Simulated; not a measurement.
**Brucite Mg(OH)₂ (model structure)**

These are PBE0 (plane waves, PAW) values and carry that method's errors.

Run with plane-wave cutoff 500 eV, 12×12×6 k mesh (along the axes of the cell as run), gaussian smearing 0.02 eV, scalar-relativistic PAW data made under PBE.

Cell (relaxed with r²SCAN):

MgH₂O₂ is taken in the trigonal space group P-3m1 (No. 164), Pearson symbol hP5. Conventional cell: a = b = 3.1443 Å, c = 4.6787 Å, α = β = 90.00°, γ = 120.00°. Mg on 1a is surrounded by 6 O at 2.090 Å (octahedral). H on 2d is surrounded by 1 O at 0.960 Å. O on 2d is coordinated by 1 H at 0.960 Å and 3 Mg at 2.090 Å (tetrahedral). (Neighbours: up to the widest gap in distance over summed covalent radii, below 1.35, at either atom; cation-cation and far metal-metal contacts left out.)

For brucite Mg(OH)₂ (model structure), the band gap comes out as 7.06 eV (on the SCF k mesh).

Note: cell and atoms aren't relaxed at this level (largest force component 0.18 eV/Å).

Static lattice: no zero-point or thermal effects.

A model structure was made by putting elements into a prototype or built by hand; here it ended with the formula and space group of a phase in our tables.
